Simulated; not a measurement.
Starting structure for the (301) surface of beta tin in its 1x1 cell, outermost plane spacing 0.42 Å in the ideal cut.

```yaml
crystal:
  lattice:
    - [5.93510, 0.00000, 0.00000]
    - [2.96755, 5.67662, 0.00000]
    - [0.00000, 0.00000, 27.00000]
  atoms:
    - { symbol: Sn, position: [0.75776, 0.48448, 0.30480] }
    - { symbol: Sn, position: [0.19720, 0.60560, 0.32042] }
    - { symbol: Sn, position: [0.51552, 0.96895, 0.36727] }
    - { symbol: Sn, position: [0.95496, 0.09007, 0.38288] }
    - { symbol: Sn, position: [0.27329, 0.45343, 0.42973] }
    - { symbol: Sn, position: [0.71273, 0.57455, 0.44534] }
    - { symbol: Sn, position: [0.03105, 0.93790, 0.49219] }
    - { symbol: Sn, position: [0.47049, 0.05902, 0.50781] }
    - { symbol: Sn, position: [0.78881, 0.42238, 0.55466] }
    - { symbol: Sn, position: [0.22825, 0.54350, 0.57027] }
    - { symbol: Sn, position: [0.54657, 0.90686, 0.61712] }
    - { symbol: Sn, position: [0.98601, 0.02798, 0.63273] }
    - { symbol: Sn, position: [0.30433, 0.39133, 0.67958] }
    - { symbol: Sn, position: [0.74377, 0.51245, 0.69520] }
```

Level of theory: PBE (plane waves to 420 eV, PAW).

Model: 14-atom slab, 10.5 Å thick at the start, 7x7x1 mesh, Fermi-Dirac 0.1 eV, dipole correction, all atoms relaxed; symmetry of the start imposed; no spin, no spin-orbit, no U.

Question: Which atoms move most when this structure relaxes, how far, and what energy is gained?

Answer: the energy falls by 0.38 eV. Moves over a fifth of the largest (Å, atoms counted from 1):

```json
[
 {"atom": "Sn1", "Δx": "0.00", "Δy": "-0.01", "Δz": "0.60"},
 {"atom": "Sn14", "Δx": "0.00", "Δy": "0.01", "Δz": "-0.60"},
 {"atom": "Sn2", "Δx": "0.00", "Δy": "-0.53", "Δz": "0.17"},
 {"atom": "Sn4", "Δx": "0.00", "Δy": "-0.53", "Δz": "-0.15"},
 {"atom": "Sn11", "Δx": "0.00", "Δy": "0.53", "Δz": "0.15"},
 {"atom": "Sn13", "Δx": "0.00", "Δy": "0.53", "Δz": "-0.17"},
 {"atom": "Sn7", "Δx": "0.00", "Δy": "0.35", "Δz": "0.02"},
 {"atom": "Sn8", "Δx": "0.00", "Δy": "-0.35", "Δz": "-0.02"},
 {"atom": "Sn5", "Δx": "0.00", "Δy": "0.03", "Δz": "0.28"},
 {"atom": "Sn10", "Δx": "0.00", "Δy": "-0.03", "Δz": "-0.28"},
 {"atom": "Sn6", "Δx": "0.00", "Δy": "-0.21", "Δz": "-0.14"},
 {"atom": "Sn9", "Δx": "0.00", "Δy": "0.21", "Δz": "0.14"},
 {"atom": "Sn3", "Δx": "0.00", "Δy": "0.17", "Δz": "0.13"},
 {"atom": "Sn12", "Δx": "0.00", "Δy": "-0.17", "Δz": "-0.13"}
]
```

Path of the relaxation:

```json
[
 {"step": "1", "E − E_final (eV)": "0.375", "largest force component (eV/Å)": "0.342"},
 {"step": "2", "E − E_final (eV)": "0.224", "largest force component (eV/Å)": "0.133"},
 {"step": "3", "E − E_final (eV)": "0.185", "largest force component (eV/Å)": "0.118"},
 {"step": "4", "E − E_final (eV)": "0.118", "largest force component (eV/Å)": "0.238"},
 {"step": "6", "E − E_final (eV)": "0.013", "largest force component (eV/Å)": "0.088"},
 {"step": "7", "E − E_final (eV)": "0.002", "largest force component (eV/Å)": "0.020"},
 {"step": "8", "E − E_final (eV)": "0.000", "largest force component (eV/Å)": "0.012"},
 {"step": "9", "E − E_final (eV)": "0.000", "largest force component (eV/Å)": "0.008"}
]
```
